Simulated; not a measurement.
# Element substitutions in TiSi2

The parent structure is TiSi2 (space group Fddd, No. 70; a = 4.760 Å, b = 8.180 Å, c = 8.499 Å).

Each row replaces one element on all its sites; cell and atoms are relaxed.

All numbers come from PBEsol/PAW, spin-orbit coupling left out, earlier PAW set.

```csv
case,density,shortest interatomic distance
base,4.18 g/cm³,251.6 pm
Si → As,6.88 g/cm³,272.9 pm
Si → Mn,7.22 g/cm³,230.5 pm
Si → Pb,11.07 g/cm³,291.9 pm
```

Whether these cells are dynamically stable was not tested. As relaxed here, TiAs2, TiMn2 and TiPb2 are hypothetical phases, not in the database extracts checked. Starting moments died away, wholly or in part, for Si → Mn; another magnetic solution may exist. The final runs are not spin-polarised. TiAs2 and TiPb2 have a high density of states at the Fermi level and may be magnetic at this level.
